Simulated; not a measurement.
## Response to strain in Na3Sb

Base system: Na3Sb (space group P6_3/mmc, No. 194; a = 5.3122 Å, c = 9.4529 Å). Axes: x lies along a and z along c of the hexagonal cell.

Strains are applied to the cell and any free atomic positions relax; under biaxial strain the out-of-plane vector relaxes too.

Computed with PBEsol (PAW, without spin-orbit coupling).

Notes on the quantities. pressure: mean of the normal stresses, compression positive.

```csv
variant,electron mass,ratio −ε⊥/ε∥,pressure
base,"0.076 mₑ along c, 0.061 mₑ across (at Γ)",–,0.0 kbar
"biaxial strain +0.75 %, plane normal [001], relaxed out of plane","0.073 mₑ out of plane, 0.058 mₑ in plane (at Γ)",–,-2.7 kbar
"biaxial strain +1.50 %, plane normal [001], relaxed out of plane","0.070 mₑ out of plane, 0.056 mₑ in plane (at Γ)",0.18,-5.3 kbar
"biaxial strain +2.25 %, plane normal [001], relaxed out of plane","0.067 mₑ out of plane, 0.053 mₑ in plane (at Γ)",0.17,-7.6 kbar
"biaxial strain +3.00 %, plane normal [001], relaxed out of plane","0.064 mₑ out of plane, 0.049 mₑ in plane (at Γ)",0.17,-9.8 kbar
```

With Sb present, leaving out spin-orbit coupling can change the band edges. The levels and masses belong to the bands next to the band gap. Masses are band curvatures over ±0.01 Å⁻¹ around the edge. Whether these cells are dynamically stable was not tested.
